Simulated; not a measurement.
Consider the energy of the reaction between neutral defects in GaSb (zinc blende, F-43m). Reaction: 64 GaSb (zinc blende) → cell A + cell B. Negative: the products are lower in energy.

Cell A: a supercell of 64 sites of GaSb (zinc blende, F-43m) with Sb on a Ga site (4 Sb at 2.95 Å); spin state with PBE: run without spin, k-point mesh 2×2×2.
```xyz
64
Lattice="12.4291 0.0000 0.0000 0.0000 12.4291 0.0000 0.0000 0.0000 12.4291" Properties=species:S:1:pos:R:3 pbc="T T T"
Ga     0.0000     0.0000     0.0000
Ga     0.0050     3.1017     3.1017
Ga     3.1017     0.0050     3.1017
Ga     3.1017     3.1017     0.0050
Sb     1.5548     1.5548     4.6521
Sb     1.5548     4.6521     1.5548
Sb     4.6521     1.5548     1.5548
Sb     4.5131     4.5131     4.5131
Ga     0.0000     0.0000     6.2145
Ga    -0.0050     3.1017     9.3274
Ga     3.1017    -0.0050     9.3274
Ga     3.0685     3.0685     6.2428
Sb     1.5518     1.5518    10.8773
Sb     1.5415     4.6597     7.7693
Sb     4.6597     1.5415     7.7693
Sb     4.6597     4.6597    10.8875
Ga     0.0000     6.2145     0.0000
Ga    -0.0050     9.3274     3.1017
Ga     3.0685     6.2428     3.0685
Ga     3.1017     9.3274    -0.0050
Sb     1.5415     7.7693     4.6597
Sb     1.5518    10.8773     1.5518
Sb     4.6597     7.7693     1.5415
Sb     4.6597    10.8875     4.6597
Ga     0.0000     6.2145     6.2145
Ga     0.0050     9.3274     9.3274
Ga     3.0685     6.1862     9.3606
Ga     3.0685     9.3606     6.1862
Sb     1.5548     7.7770    10.8743
Sb     1.5548    10.8743     7.7770
Sb     4.5131     7.9160     7.9160
Sb     4.6521    10.8743    10.8743
Ga     6.2145     0.0000     0.0000
Ga     6.2428     3.0685     3.0685
Ga     9.3274    -0.0050     3.1017
Ga     9.3274     3.1017    -0.0050
Sb     7.7693     1.5415     4.6597
Sb     7.7693     4.6597     1.5415
Sb    10.8773     1.5518     1.5518
Sb    10.8875     4.6597     4.6597
Ga     6.2145     0.0000     6.2145
Ga     6.1862     3.0685     9.3606
Ga     9.3274     0.0050     9.3274
Ga     9.3606     3.0685     6.1862
Sb     7.7770     1.5548    10.8743
Sb     7.9160     4.5131     7.9160
Sb    10.8743     1.5548     7.7770
Sb    10.8743     4.6521    10.8743
Ga     6.2145     6.2145     0.0000
Ga     6.1862     9.3606     3.0685
Ga     9.3606     6.1862     3.0685
Ga     9.3274     9.3274     0.0050
Sb     7.9160     7.9160     4.5131
Sb     7.7770    10.8743     1.5548
Sb    10.8743     7.7770     1.5548
Sb    10.8743    10.8743     4.6521
Sb     6.2145     6.2145     6.2145
Ga     6.2428     9.3606     9.3606
Ga     9.3606     6.2428     9.3606
Ga     9.3606     9.3606     6.2428
Sb     7.7693     7.7693    10.8875
Sb     7.7693    10.8875     7.7693
Sb    10.8875     7.7693     7.7693
Sb    10.8773    10.8773    10.8773
```

Cell B: a supercell of 64 sites of GaSb (zinc blende, F-43m) with Ga on a Sb site (4 Ga at 2.52 Å); spin state with PBE: run without spin, k-point mesh 2×2×2.
```xyz
64
Lattice="12.4291 0.0000 0.0000 0.0000 12.4291 0.0000 0.0000 0.0000 12.4291" Properties=species:S:1:pos:R:3 pbc="T T T"
Ga     0.0008     0.0008     0.0008
Ga     0.0131     3.1128     3.1128
Ga     3.1128     0.0131     3.1128
Ga     3.1128     3.1128     0.0131
Sb     1.5746     1.5746     4.6690
Sb     1.5746     4.6690     1.5746
Sb     4.6690     1.5746     1.5746
Ga     4.6609     4.6609     4.6609
Ga     0.0080     0.0080     6.2180
Ga     0.0080     3.1038     9.3138
Ga     3.1038     0.0080     9.3138
Ga     3.2076     3.2076     6.1142
Sb     1.5572     1.5572    10.8764
Sb     1.5746     4.6528     7.7472
Sb     4.6528     1.5746     7.7472
Sb     4.6609     4.6609    10.8754
Ga     0.0080     6.2180     0.0080
Ga     0.0080     9.3138     3.1038
Ga     3.2076     6.1142     3.2076
Ga     3.1038     9.3138     0.0080
Sb     1.5746     7.7472     4.6528
Sb     1.5572    10.8764     1.5572
Sb     4.6528     7.7472     1.5746
Sb     4.6609    10.8754     4.6609
Ga     0.0131     6.2090     6.2090
Ga     0.0008     9.3210     9.3210
Ga     3.1128     6.2090     9.3087
Ga     3.1128     9.3087     6.2090
Sb     1.5572     7.7646    10.8745
Sb     1.5572    10.8745     7.7646
Sb     4.6690     7.7472     7.7472
Sb     4.6609    10.8754    10.8754
Ga     6.2180     0.0080     0.0080
Ga     6.1142     3.2076     3.2076
Ga     9.3138     0.0080     3.1038
Ga     9.3138     3.1038     0.0080
Sb     7.7472     1.5746     4.6528
Sb     7.7472     4.6528     1.5746
Sb    10.8764     1.5572     1.5572
Sb    10.8754     4.6609     4.6609
Ga     6.2090     0.0131     6.2090
Ga     6.2090     3.1128     9.3087
Ga     9.3210     0.0008     9.3210
Ga     9.3087     3.1128     6.2090
Sb     7.7646     1.5572    10.8745
Sb     7.7472     4.6690     7.7472
Sb    10.8745     1.5572     7.7646
Sb    10.8754     4.6609    10.8754
Ga     6.2090     6.2090     0.0131
Ga     6.2090     9.3087     3.1128
Ga     9.3087     6.2090     3.1128
Ga     9.3210     9.3210     0.0008
Sb     7.7472     7.7472     4.6690
Sb     7.7646    10.8745     1.5572
Sb    10.8745     7.7646     1.5572
Sb    10.8754    10.8754     4.6609
Ga     6.1142     6.1142     6.1142
Ga     6.2180     9.3138     9.3138
Ga     9.3138     6.2180     9.3138
Ga     9.3138     9.3138     6.2180
Sb     7.7646     7.7646    10.8764
Sb     7.7646    10.8764     7.7646
Sb    10.8764     7.7646     7.7646
Sb    10.8754    10.8754    10.8754
```

Reference: GaSb (zinc blende, F-43m), 64 atoms in the cell, the relaxed perfect crystal repeated, atoms not moved again, k-point mesh 2×2×2 on the run's own vectors.

All numbers come from an electronic-structure code, plane waves with PAW, its PAW set soft_1, cutoff 420 eV, 500 eV for r2SCAN. The structures are at rest with PBE, within the held lattices; other levels are single points on them. Neutral cells; Fermi-Dirac smearing of at most 0.05 eV in the solids, energies taken to zero width. The lattices are those relaxed with PBE, so at other levels the solids can be strained, which adds to the spread. Larger cells are relaxed from a start prepared with the learned potential CHGNet, on a coarser mesh till forces fall under 0.03 eV/Å, which some starts already meet. A dispersion term (D3(BJ), or D4 for r2SCAN) was computed beside these levels and is taken off wherever the name lacks it. No zero-point or thermal terms. Cells are local rest points, mostly with their start's symmetry. The runs are scalar-relativistic, without spin-orbit coupling. Values are for these cell sizes. Cell A has symmetry P-43m within 0.02 Å and got no random move, so less symmetric positions, which may lie lower, weren't tried. Cell B has symmetry P-43m within 0.02 Å and got no random move, so less symmetric positions, which may lie lower, weren't tried.

Estimate the value that r2SCAN returns for this input.

3.09 eV, for 64 GaSb (zinc blende) → cell A + cell B.

How does the value move with the functional?


```tsv
Method	value (eV)	less r2SCAN
PBE	2.52	-0.57
```

The levels shown span 0.57 eV, from PBE (2.52) to r2SCAN (3.09).
